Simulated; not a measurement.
Symmetric slabs, relaxed from ideal cuts in 1x1 cells, of group IV semiconductors: surface energy (J/m²) by functional, in the program (plane waves, PAW). All structures are PBE's; the other columns are single points with references at the same level. No spin-orbit coupling, Hubbard U or dispersion.

```json
[
 {"system": "silicon (100), ideal cut with outer spacing 1.37 Å", "PBE": "2.15", "LDA": "2.34", "PBEsol": "2.28", "RPBE": "2.05", "r2SCAN": "2.40"},
 {"system": "diamond (321), ideal cut with outer spacing 0.48 Å", "PBE": "5.49", "LDA": "6.23", "PBEsol": "5.90", "RPBE": "5.15", "r2SCAN": "5.95"},
 {"system": "germanium (321), ideal cut with outer spacing 0.77 Å", "PBE": "0.93", "LDA": "1.19", "PBEsol": "1.08", "RPBE": "0.82", "r2SCAN": "1.19"},
 {"system": "germanium (100), ideal cut with outer spacing 1.44 Å", "PBE": "1.39", "LDA": "1.68", "PBEsol": "1.58", "RPBE": "1.26", "r2SCAN": "1.67"},
 {"system": "alpha tin (110), ideal cut with outer spacing 2.35 Å", "PBE": "0.76", "LDA": "0.92", "PBEsol": "0.86", "RPBE": "0.68", "r2SCAN": "0.92"},
 {"system": "silicon (210), ideal cut with outer spacing 0.61 Å", "PBE": "1.49", "LDA": "1.68", "PBEsol": "1.59", "RPBE": "1.38", "r2SCAN": "1.72"},
 {"system": "4H silicon carbide (11-20) (cut with 4 C + 4 Si on top), ideal cut with outer spacing 1.55 Å", "PBE": "2.76", "LDA": "3.06", "PBEsol": "2.94", "RPBE": "2.60", "r2SCAN": "2.99"},
 {"system": "diamond (310), ideal cut with outer spacing 0.56 Å", "PBE": "6.89", "LDA": "7.68", "PBEsol": "7.32", "RPBE": "6.54", "r2SCAN": "7.35"},
 {"system": "silicon (322), ideal cut with outer spacing 0.33 Å", "PBE": "1.59", "LDA": "1.75", "PBEsol": "1.68", "RPBE": "1.50", "r2SCAN": "1.81"},
 {"system": "germanium (320), ideal cut with outer spacing 0.40 Å", "PBE": "0.91", "LDA": "1.16", "PBEsol": "1.06", "RPBE": "0.79", "r2SCAN": "1.16"},
 {"system": "alpha tin (111), ideal cut with outer spacing 0.96 Å", "PBE": "0.64", "LDA": "0.77", "PBEsol": "0.72", "RPBE": "0.57", "r2SCAN": "0.78"},
 {"system": "3C silicon carbide (110) (cut with C + Si on top), ideal cut with outer spacing 1.55 Å", "PBE": "2.90", "LDA": "3.21", "PBEsol": "3.09", "RPBE": "2.75", "r2SCAN": "3.14"}
]
```

The rows are a random draw from the class, without slabs that broke up, higher cuts of a face and adsorbates that left their site. Mean shift from PBE over these rows: LDA 0.31 J/m² (from 0.13 to 0.79, 12 rows); PBEsol 0.18 J/m² (from 0.08 to 0.43, 12 rows); RPBE -0.15 J/m² (from -0.35 to -0.07, 12 rows); r2SCAN 0.26 J/m² (from 0.13 to 0.46, 12 rows).

The program is an electronic-structure code.
